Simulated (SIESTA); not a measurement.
SIESTA run on Mg₆VMo (Amm2, 8 atoms in the cell): self-consistent single point.

Level of theory: LDA PW92, numerical atomic orbitals DZP, PseudoDojo LDA standard norm-conserving potentials (rewritten from UPF to PSML) (SIESTA).

```
Mg6VMo
1.0
    4.73533     0.00000     0.00000
    0.00000     2.98524     5.48519
    0.00000    -2.98524     5.48519
Mg V Mo
6 1 1
Direct
  0.00000   0.33856   0.81782
  0.00000   0.81782   0.33856
  0.00000   0.32943   0.32943
  0.50000   0.16422   0.68134
  0.50000   0.68134   0.16422
  0.50000   0.17033   0.17033
  0.00000   0.80503   0.80503
  0.50000   0.69327   0.69327
```
Moments meant for the start (each program seeds them in its own way; μB, in the order of the atoms Mg Mg Mg Mg Mg Mg V Mo): 0.0 0.0 0.0 0.0 0.0 0.0 2.0 0.0.

Reference input (self-consistent single point, DFT, LDA PW92, numerical atomic orbitals DZP, PseudoDojo LDA standard norm-conserving potentials (rewritten from UPF to PSML)): XC.functional = LDA; XC.authors = PW92; potentials = PseudoDojo LDA standard; PAO.BasisSize = DZP; PAO.EnergyShift = 0.01 Ry; MeshCutoff = 300 Ry; kgrid.MonkhorstPack = 7 6 6; OccupationFunction = FD; ElectronicTemperature = 0.05 eV; Spin = polarized; DM.InitSpin = [1 +0.00, 2 +0.00, 3 +0.00, 4 +0.00, 5 +0.00, 6 +0.00, 7 +2.00, 8 +0.00]; MaxSCFIterations = 150. This run's input differs from it in these lines:

```diff
@@ -33,3 +33,3 @@
 PAO.EnergyShift              0.01 Ry
-MeshCutoff                   300 Ry
+MeshCutoff                   120 Ry
 %block kgrid.MonkhorstPack
```

Log, with long lists cut:

```
        iscf     Eharris(eV)        E_KS(eV)     FreeEng(eV)     dDmax    Ef(eV) dHmax(eV)
   scf:    1   -13534.455690   -13579.369477   -13579.405296  0.579002 -3.298887 17.470628
     spin moment: {S} , |S| = {        0.0        0.0    1.43873 }     1.43873
   scf:    2   -13581.658174   -13587.293690   -13587.322407  0.216446 -3.361744  9.974047
     spin moment: {S} , |S| = {        0.0        0.0    1.26906 }     1.26906
   scf:    3   -13589.629926   -13589.163097   -13589.191117  0.075728 -3.493569  3.700524
     spin moment: {S} , |S| = {        0.0        0.0    1.35324 }     1.35324
   [... lines left out ...]
     spin moment: {S} , |S| = {        0.0        0.0    1.40817 }     1.40817
   scf:   24   -13590.326886   -13590.326886   -13590.360995  0.000039 -3.689679  0.000237
     spin moment: {S} , |S| = {        0.0        0.0    1.40815 }     1.40815
   scf:   25   -13590.326884   -13590.326885   -13590.360995  0.000032 -3.689696  0.000148
     spin moment: {S} , |S| = {        0.0        0.0    1.40805 }     1.40805
   scf:   26   -13590.326885   -13590.326885   -13590.360995  0.000008 -3.689698  0.000156
     spin moment: {S} , |S| = {        0.0        0.0    1.40805 }     1.40805
SCF Convergence by DM+H criterion
max |DM_out - DM_in|         :     0.0000083490
max |H_out - H_in|      (eV) :     0.0001562799
SCF cycle converged after 26 iterations

Using DM_out to compute the final energy and forces

siesta: E_KS(eV) =           -13590.3269

siesta: E_KS - E_eggbox =    -13590.3269

siesta: Atomic forces (eV/Ang):
     1   -0.000000   -0.065759   -0.040271
     2   -0.000000    0.065759   -0.040271
     3    0.000000   -0.000000   -0.173804
     4    0.000000    0.147136    0.082074
     5    0.000000   -0.147136    0.082074
     6    0.000000    0.000000    0.166683
     7    0.000000    0.000000   -0.314634
     8    0.000000    0.000000    0.272043
   Tot    0.000000    0.000000    0.033894
   Max    0.314634
   Res    0.111739    sqrt( Sum f_i^2 / 3N )
   Max    0.314634    constrained

   [... lines left out ...]
siesta: FreeEng =    -13590.360995
siesta: Cell volume =        155.078209 Ang**3
siesta:         -11.02662236         -6.79790978  kBar
   [... lines left out ...]
     1    -0.055291   10.055291   -0.022796  Mg
     2    -0.055291   10.055291   -0.022796  Mg
     3    -0.294434   10.294434   -0.016365  Mg
     4    -0.058980   10.058980    0.006595  Mg
     5    -0.058980   10.058980    0.006595  Mg
     6    -0.166988   10.166988   -0.022021  Mg
     7     0.562795   12.437205    1.732770  V
     8     0.127169   13.872831   -0.253933  Mo
 Total    -0.000000                1.408049
```

The run converged in 26 iterations. Against the reference run the free energy hardly moves (within 1 meV/atom), the pressure hardly changes (-1.08 to -1.10 GPa), the largest force goes from 0.334 to 0.315 eV/Å (smaller forces change more: that on Mg atom 3 goes from 0.097 to 0.174 eV/Å, so the coarse mesh is not converged for forces) and the size of the net moment stays at 0.18 μB/atom.

The starting cell comes from a database of computed structures (which also holds hypothetical and non-ambient phases and stackings), without a prior relaxation at this level. With one V atom in the cell, the V moments of all cells are parallel by construction; Mo carries a small moment opposite to them. Values carry the incompleteness of an atom-centred basis.

Cost on one core of a shared machine: roughly 90 s.
